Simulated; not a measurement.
Consider the following.

```yaml
crystal:
  lattice:
    - [0.00000, 2.80588, 2.96976]
    - [2.80588, 0.00000, 2.96976]
    - [2.80588, 2.80588, 0.00000]
  atoms:
    - { symbol: Ge, position: [0.00000, 0.00000, 0.00000] }
    - { symbol: Ge, position: [0.25000, 0.25000, 0.25000] }
```

All values below come from PBE with spin-orbit coupling, rigid bands (plane waves, PAW). Condition of this run: uniaxial stress along [001] of -4.2 GPa (compression positive) (the target of the relaxation). How the cell was made: cell and atoms relaxed with PBEsol, then loaded as said.

Task: Is this a good metal at this level?

Result: No. No gap is resolved, and few carriers conduct, as in a semimetal or a zero-gap semiconductor. N(E_F) = 0.059 states/eV a cell at 300 K and the Drude plasma energy along the best axis is 0.82 eV, several times under that of a simple or noble metal.
